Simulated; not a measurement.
MgS: thickness series

Consider MgS in the rock salt structure (space group Fm-3m, No. 225).

```
MgS
1.0
    0.00000     2.57757     2.57757
    2.57757     0.00000     2.57757
    2.57757     2.57757     0.00000
Mg S
1 1
Direct
  0.50000   0.50000   0.50000
  0.00000   0.00000   0.00000
```

Free-standing slabs (2 atom(s) a layer) normal to the stacking axis with 15 Å of vacuum; in-plane cell relaxed.

Method: PBE-D3(BJ)/PAW, no SOC.

Notes on the quantities. layer's space group: with vacuum; excess energy per area of both faces: slab less bulk energy over the cell's area: twice a surface energy.

```csv
case,gap character,layer's space group,excess energy per area of both faces,band gap
base,–,–,–,2.85 eV
1 layer,direct at M,P4/mmm (No. 123),1.56 J/m²,2.65 eV
2 layers,"indirect, k = (0, 1/3, 0) in the run's primitive reciprocal basis → M",P4/nmm (No. 129),1.30 J/m²,3.42 eV
3 layers,"indirect, Γ–X (55 % along) → M",P4/mmm (No. 123),1.45 J/m²,2.93 eV
```

Slab and bulk use different k-meshes, which limits the precision of the excess energy. No phonon test of stability was made. The base started in Pnma and relaxed to Fm-3m at this level. Labels are those of the standard path for the cell's own space group.
